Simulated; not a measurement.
Reference: Ru (Pm-3m), PBEsol, rigid bands (plane waves, PAW, scalar-relativistic); axes and stresses refer to this cell.

```yaml
crystal:
  lattice:
    - [2.47955, 0.00000, 0.00000]
    - [0.00000, 2.47955, 0.00000]
    - [0.00000, 0.00000, 2.47955]
  atoms:
    - { symbol: Ru, position: [0.00000, 0.00000, 0.00000] }
```

The drude plasma energy comes out as 9.2 eV, the resistivity times mean free path is 4.0 ×10⁻¹⁶ Ω·m² and the density of states at the Fermi level per atom comes out as 1.43 states/eV.

Q: Change: spin-orbit coupling switched on. What happens to Drude plasma energy, resistivity times mean free path, density of states at the Fermi level per atom?

A: Drude plasma energy moves little, to 9.0 eV; resistivity times mean free path moves little, to 4.1 ×10⁻¹⁶ Ω·m²; density of states at the Fermi level per atom moves little, to 1.40 states/eV.

Metals at this level; values at 300 K, both spins, means over directions. As a rough test of the mesh, the Fermi surface's area from every second k point differs by up to 3 %. The product of resistivity and mean free path takes one path for all states. Spin-orbit coupling is left out unless a row names it. 

Ru (Pm-3m) is not the form stable at room temperature and pressure; it is a metastable, high-pressure, high- or low-temperature or hypothetical form.
